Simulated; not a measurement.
Take BaTe in the rock salt structure (space group Fm-3m, No. 225; a = 6.941 Å) as the base. Axes: x, y, z lie along the cube axes.

Level of theory: PBEsol/PAW, no spin-orbit coupling.

Before the change:

| Property | Result |
|---|---|
| Valence-band top at Γ | 0.00, 0.00, 0.00 eV |
| Valley order | X along ⟨100⟩ 1.46 eV; a point along ⟨111⟩, about 0.2 Å⁻¹ from Γ 2.93 eV |

One thing is altered: biaxial strain −3.00 %, plane normal [001], relaxed out of plane (Cartesian); in-plane vectors clamped, the third vector and the atoms free.

Task: Predict the new out-of-plane strain, in-plane stress, valence-band top at Γ and valley order.

Result: The out-of-plane strain amounts to +0.68 %; the mean in-plane stress (compression positive) is +3.2 GPa; the valence-band top at Γ (three highest levels, from the VBM) becomes 0.00, 0.00, -0.12 eV (base: 0.00, 0.00, 0.00 eV); the valley order (the lowest conduction-band minima on the path, energy above the VBM, named in the base's zone) changes from X along ⟨100⟩ 1.46 eV; a point along ⟨111⟩, about 0.2 Å⁻¹ from Γ 2.93 eV to X along [100] 1.30 eV; X along [001] 1.30 eV.

With Te present, leaving out spin-orbit coupling can change the band edges. The levels and masses belong to the bands next to the band gap. No phonon test of stability was made.
